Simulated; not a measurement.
Starting geometry of a relaxation of a model of amorphous alumina (Al$_{32}$O$_{48}$), as a machine-learned potential (CHGNet) and a short ab initio anneal left it, thermal displacements included (the thermostat lags, so the frame can be far hotter than the set 300 K). It is a model cell: composition and starting density were chosen by hand, and all elements were melted together.

```
CELL_PARAMETERS angstrom
      9.77538     0.00000     0.00000
      0.00000     9.77538     0.00000
      0.00000     0.00000     9.77538
ATOMIC_POSITIONS crystal
  Al 0.62364 0.13529 0.37328
  Al 0.09813 0.53376 0.98999
  Al 0.72364 0.59598 0.36811
  Al 0.81163 0.34842 0.58987
  Al 0.81074 0.35241 0.91399
  Al 0.34841 0.96190 0.80451
  Al 0.32276 0.74866 0.57130
  Al 0.25095 0.86354 0.28755
  Al 0.98369 0.53798 0.69190
  Al 0.10978 0.77299 0.81341
  Al 0.84979 0.81483 0.64357
  Al 0.84178 0.09535 0.14452
  Al 0.92741 0.83076 0.37393
  Al 0.62959 0.05642 0.67991
  Al 0.60571 0.59531 0.64704
  Al 0.41944 0.08737 0.16997
  Al 0.40777 0.62125 0.13684
  Al 0.52330 0.36093 0.81825
  Al 0.06920 0.04799 0.63699
  Al 0.60438 0.35379 0.14642
  Al 0.17324 0.08944 0.06735
  Al 0.92369 0.13382 0.39944
  Al 0.30889 0.33862 0.02236
  Al 0.63192 0.82896 0.88731
  Al 0.28369 0.17375 0.51789
  Al 0.99177 0.80868 0.10885
  Al 0.64312 0.82641 0.17128
  Al 0.90803 0.06037 0.84979
  Al 0.50363 0.84534 0.41603
  Al 0.28556 0.44925 0.69490
  Al 0.94681 0.40200 0.21274
  Al 0.14658 0.46996 0.45167
  O  0.84062 0.43904 0.75501
  O  0.51889 0.95266 0.24675
  O  0.84466 0.68668 0.48357
  O  0.44119 0.22949 0.09142
  O  0.52667 0.94756 0.78554
  O  0.36332 0.73265 0.26624
  O  0.93933 0.42901 0.01278
  O  0.31468 0.89817 0.45465
  O  0.67333 0.47873 0.52840
  O  0.00522 0.99579 0.07398
  O  0.84487 0.18361 0.98172
  O  0.61109 0.72828 0.30854
  O  0.69289 0.69653 0.76764
  O  0.00061 0.43932 0.54587
  O  0.95006 0.16021 0.71963
  O  0.52875 0.73623 0.02429
  O  0.27059 0.52439 0.05490
  O  0.94047 0.21557 0.23633
  O  0.07862 0.82092 0.27516
  O  0.09114 0.72543 0.99444
  O  0.72165 0.93033 0.03670
  O  0.49269 0.72354 0.56605
  O  0.60211 0.99260 0.50491
  O  0.49113 0.47459 0.19026
  O  0.96574 0.71102 0.74106
  O  0.83931 0.99655 0.31802
  O  0.78335 0.45936 0.25943
  O  0.76102 0.19620 0.49917
  O  0.15306 0.24960 0.02266
  O  0.59746 0.22417 0.72355
  O  0.09622 0.46021 0.28295
  O  0.76354 0.94057 0.75544
  O  0.27672 0.81648 0.73781
  O  0.24370 0.04720 0.23382
  O  0.12725 0.50140 0.79156
  O  0.98924 0.91970 0.54796
  O  0.84630 0.74087 0.18806
  O  0.10669 0.16045 0.48277
  O  0.05479 0.95398 0.80004
  O  0.43484 0.17898 0.40291
  O  0.46451 0.49221 0.71426
  O  0.30312 0.99353 0.97426
  O  0.27158 0.07860 0.67445
  O  0.20619 0.60720 0.55400
  O  0.66387 0.19282 0.21331
  O  0.33245 0.34078 0.84407
  O  0.63944 0.38703 0.96086
  O  0.27439 0.36432 0.52423
```

Level of theory: PBE, scalar-relativistic without spin-orbit coupling (plane waves to 420 eV, PAW). Sampling: the zone centre alone; Fermi-Dirac width 0.02 eV; no spin polarisation. The cell may change its volume and shape.

Bonds are counted up to Al-Al 2.66 Å, Al-O 2.38 Å, O-O 1.58 Å. Two cations that share two anions don't count as bonded, nor two that share one unless they lie closer than Al-Al 2.59 Å.

What does the relaxation do?

The energy falls by 154 meV/atom in 14 steps, and the largest force component goes from 4.10 to 0.007 eV/Å. The calculation finished and met its thresholds. The volume changes by -2.4 %, to 912.1 Å³ (the energy change holds a step of up to some meV/atom where a fresh plane-wave basis is taken at the new cell). Stress components of up to 0.0 GPa stay. Mean coordination at one set of cut-offs (metal atoms count anions alone where O, N, F or Cl are present): Al 4.31 to 4.53, O 2.88 to 3.02.

Which 6 atoms move most, and how (Å, apart from the cell's own change and a common shift)?


```csv
atom,dx,dy,dz
Al3,-0.65,-0.56,-0.25
O38,-0.57,-0.14,-0.64
O35,-0.57,0.56,0.34
O74,-0.57,-0.46,-0.28
Al10,0.01,0.48,0.35
O62,0.48,0.16,-0.18
```
